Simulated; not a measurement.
Rutile NiF2, treated with PBE-D4 (plane waves, PAW).

Settings: plane-wave cutoff 520 eV, 8×8×12 k mesh (along the axes of the cell as run), Fermi–Dirac smearing 0.01 eV, spin-polarised with parallel moments, scalar-relativistic PAW data made under PBE.

Cell (relaxed at this level):

```yaml
crystal:
  lattice:
    - [4.67232, 0.00000, 0.00000]
    - [0.00000, 4.67232, 0.00000]
    - [0.00000, 0.00000, 3.11367]
  atoms:
    - { symbol: Ni, position: [0.00000, 0.00000, 0.00000], spin: 2.0 }
    - { symbol: Ni, position: [0.50000, 0.50000, 0.50000], spin: 2.0 }
    - { symbol: F, position: [0.30410, 0.30410, 0.00000] }
    - { symbol: F, position: [0.80410, 0.19590, 0.50000] }
    - { symbol: F, position: [0.19590, 0.80410, 0.50000] }
    - { symbol: F, position: [0.69590, 0.69590, 0.00000] }
```

Q: Predict the bulk modulus B0, band gap and pressure derivative B′ of the bulk modulus.

A: 
* **bulk modulus B0**: 113 GPa
* **band gap**: 0.79 eV (direct)
* **pressure derivative B′ of the bulk modulus**: 5.0

Note: the magnetic order was assumed, not searched for or taken from measurement; without U or exact exchange, gaps and moments of open d shells tend to come out too small; the bulk modulus comes from volumes at which shape and atoms were relaxed.

Spins in the cell block are starting values.

It cost roughly 22 core-minutes of CPU time.
